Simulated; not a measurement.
Data:

```
PbSe
1.0
    0.05430     3.12276     3.12276
    3.12276     0.05430     3.12276
    3.12276     3.12276     0.05430
Pb Se
1 1
Direct
  0.00000   0.00000   0.00000
  0.50000   0.50000   0.50000
```

Computed with r2SCAN with spin-orbit coupling, rigid bands (plane waves, PAW). Condition of this run: uniaxial stress along [111] of -1 GPa (compression positive) (the target of the relaxation). Cell: cell and atoms relaxed with r2SCAN, then loaded as said.

Is this a good metal at this level?

No. No gap is resolved, and few carriers conduct, as in a semimetal or a zero-gap semiconductor. Real unstrained PbSe is a narrow-gap semiconductor. N(E_F) = 0.0032 states/eV a cell at 300 K and the Drude plasma energy along x is 0.168 eV, far under that of a simple or noble metal.
